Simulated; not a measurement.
```xyz
2
Lattice="-0.1302 2.5456 2.5456 2.5456 -0.1302 2.5456 2.5456 2.5456 -0.1302" Properties=species:S:1:pos:R:3 pbc="T T T"
Sr     0.0000     0.0000     0.0000
O      2.4805     2.4805     2.4805
```

Level of theory: r2SCAN, rigid bands (plane waves, PAW, scalar-relativistic). Condition of this run: biaxial stress in (111) of -7.2 GPa (compression positive) (the target of the relaxation). Geometry: cell and atoms relaxed with PBEsol, then loaded as said.

Task: Predict the electron conductivity mass at 300 K from the diagonal of the conductivity tensor (n e² τ/σ_xx; x, y and z are alike).

Result: 0.53 mₑ.

Task: What conductivity effective mass do dilute holes have at 300 K, again from σ_xx?

Result: 1.56 mₑ. The strained crystal is not isotropic: both carriers are lighter along [111] than in the (111) plane, and the holes differ more.

Task: And the band gap?

Result: 3.67 eV at this level; semilocal functionals usually fall short of the measured gap.

Rigid bands, one relaxation time for all states, no polarons. Spin-orbit coupling is left out; it can change the hole mass and the gap, though the stress already splits the valence-band top that is threefold in the cubic crystal. Geometry: cell and atoms relaxed with PBEsol.
